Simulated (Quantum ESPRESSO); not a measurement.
# Equation of state of antifluorite Be2C (space group 225): energy against volume (Quantum ESPRESSO, PBE)

```
CELL_PARAMETERS angstrom
      0.00000     2.13142     2.13142
      2.13142     0.00000     2.13142
      2.13142     2.13142     0.00000
ATOMIC_POSITIONS crystal
  Be 0.25000 0.25000 0.25000
  Be 0.75000 0.75000 0.75000
  C  0.00000 0.00000 0.00000
```

Level of theory: PBE, GBRV 1.5 ultrasoft (PBE) pseudopotentials (plane waves; Quantum ESPRESSO). Settings: ecutwfc = 52 Ry; ecutrho = 260 Ry; occupations = smearing; smearing = fermi-dirac; degauss = 0.000734986 Ry; potentials = {Be: be_pbe_v1.4.uspp.F.UPF, C: c_pbe_v1.2.uspp.F.UPF}; K_POINTS = automatic 13 13 13 0 0 0; conv_thr = 1e-10 Ry; mixing_beta = 0.4. The cell above is the first row's. The rows scale it uniformly. In all rows fractional positions and the k mesh are held. E is the free energy at the stated smearing, counted from the lowest row.

```csv
V (Å^3/atom),E (meV/atom)
6.455,?
6.596,3.01
6.736,0.00
6.876,0.75
7.017,4.95
7.157,12.25
7.297,22.40
7.438,35.14
7.578,50.24
```

Question: Fit E against V with the third-order Birch-Murnaghan form, a cubic in V^(-2/3), and predict the withheld value at V = 6.455.

Answer: With u = V^(-2/3) - 0.271, the rows have u = 0.013324, 0.009370, 0.005552, 0.001834, -0.001735, -0.005191, -0.008560, -0.011803. Least squares gives E = 8.304 - 2055.76·u + 125691·u² - 92162·u³. Residuals (row less fit): 0.001, -0.001, 0.001, -0.006, 0.000, 0.025, -0.029, 0.010; standard error 0.020 (degrees of freedom: 4). Its minimum lies at u = 0.008253, so V0 = (0.279253)^(-3/2) = 6.776. There d²E/du² = 246800 and d³E/du³ = -553000, so B0 = (4/9) × 6.776^(-7/3) × 246800 × 0.160218 = 202 GPa (the last factor turns the table's units into GPa), and B0' = 4 + (2/3) × 0.279253 × (-553000)/246800 = 3.6. The program's pressures in the fitted runs (not shown) pass through zero at V = 6.78, 0.01 % from this V0. At the withheld row, u = 0.017449, so E = 8.304 - 2055.76 × 0.017449 + 125691 × 0.017449² - 92162 × 0.017449³ = 10.212 meV/atom. The calculation gives 10.15 meV/atom, 0.062 meV/atom below the prediction (0.1 % of the range of E in the table). The row lies outside the fitted rows, so this is an extrapolation. From the scatter of the fitted rows alone, a prediction at this place has a standard error of 0.059 meV/atom, so the miss is 1.0 times that.

Carrying the step between the two nearest rows on in a straight line would have given 6.04, off by 4.11; series whose last step already gives the withheld value aren't shown. The scan was laid around a cell of about the measured size, scaled by a guess for this functional. The runs keep the symmetry of the cell, so they don't test it for distortions. Cutoffs and mesh are single choices, not tested for convergence of this quantity. Series with a scatter that would blur these digits, or in which a gap closes, are not shown. Nor are scans whose minimum lies at an end fitted in this form.
